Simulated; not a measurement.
Band offset of GaN/Al0.125Ga0.875N (001) on GaN by the potential line-up, from a (001) superlattice of 6 double layers of GaN and 6 of Al0.125Ga0.875N (both in the zinc blende type), in-plane lattice that of GaN; the cell holds Ga45N48Al3 (GaN held in this type, which need not be the stable form; the alloy is one fixed pattern in a 16-atom cell, repeated, and so ordered). Offsets are the edge of Al0.125Ga0.875N less that of GaN.

Levels used, each named beside its values: PBE (plane waves to 420 eV, PAW); HSE06 (plane waves to 420 eV, PAW). Geometries and values that name no level are of the first. No spin–orbit coupling; PBE gaps are too small against experiment. Its k-point mesh 4×4×1, Fermi–Dirac width 0.01 eV. HSE06 ran on meshes of its own (6×6×5, 3×3×4); its edges and gaps are taken over the mesh and over extra points off it, mostly where PBE has its edges.

```
quantity (eV)                                          GaN  Al0.125Ga0.875N
---------------------------------------------------  -----  ---------------
valence edge over the bulk's mean potential (HSE06)  3.290            3.172
conduction edge over the same (HSE06)                6.040            6.185
```

In the superlattice the mean electrostatic potential energy in Al0.125Ga0.875N lies +0.016 eV against that in GaN (PBE).

Problem. Work out the offsets and the type of alignment.

Solution. Valence: 3.172 − (3.290) + (+0.016) = -0.102 eV. Conduction: 6.185 − (6.040) + (+0.016) = +0.161 eV. The junction is type I (straddling).
